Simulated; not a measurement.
Base system: TiAl (space group P4/mmm, No. 123; a = 2.8127 Å, c = 4.0616 Å; relaxed with 0.1 eV smearing). Axes: x, y, z lie along a, b, c of the conventional cell.

Calculations: r2SCAN, no spin-orbit coupling.

One thing is altered: an isotropic linear strain of +3.00 %, atoms relaxed at fixed cell.

Q: Predict the stress tensor and what it implies for the stiffness.

A: Stress of the strained cell less that of the base (GPa, compression positive):
```
   -9.0     0.0     0.0
    0.0    -9.0     0.0
    0.0     0.0    -9.0
```

Then B = −ΔP/(ΔV/V₀) with ΔV/V₀ = 0.0927 gives secant stiffness values (nonlinear terms included at this strain): B (at held cell shape, above the free-shape value) ≈ 97 GPa.

As a check, the harmonic strain energy −½ V₀ Δσ:ε is 41 meV/atom; the computed energy rise is 45 meV/atom.

Whether these cells are dynamically stable was not tested. All final runs are without spin polarisation.
